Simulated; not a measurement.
Relaxation of the outer planes of the (110) surface of RuAl in its 1x1 cell (cut with top plane Al + Ru, bottom plane Al + Ru), outermost plane spacing 2.12 Å in the ideal cut.

Level of theory: PBE (plane waves to 420 eV, PAW).

Model: 32-atom slab, Al16Ru16, 31.9 Å thick at the start, 12x9x1 mesh, Fermi-Dirac 0.1 eV, dipole correction, all atoms relaxed; symmetry of the start imposed; no spin, no spin-orbit, no U.

```tsv
plane	atoms	bulk spacing to the next (Å)	relaxed spacing (Å)	change (%)	rumpling (Å)
1	Al + Ru	2.124	2.111	-0.6	0.01
2	Al + Ru	2.124	2.113	-0.5	0.00
```
